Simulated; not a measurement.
Functionals compared on the (111)B surface of zinc-blende GaAs (in the relaxation like top atoms buckled by 0.3 Å), As-terminated, 2x2 with 3 OH on 4 top atoms (bottom of the slab: 3 H on 4 bottom sites), in the program (plane waves, PAW). The structure was relaxed with PBE; the other rows are single points on it. Cutoff 420 eV (500 eV for r2SCAN).

Set-up: 41 atoms, 14.8 Å thick at the start with caps and adatoms; mesh 3x3x1; 0.025 eV smearing; dipole correction on; 8 atoms held, the rest relaxed; no symmetry held; no spin, no spin-orbit, no U. It is one candidate, not shown to be the stable structure of the face. These notes are the PBE run's.

```csv
functional,gap of the slab on its k-mesh (eV),highest filled level below the top vacuum level (eV),rough cost of the single point
PBE,0.60,5.05,–
r2SCAN,0.95,5.29,very roughly 10 core-minutes
```

The program is a code for electronic structure.
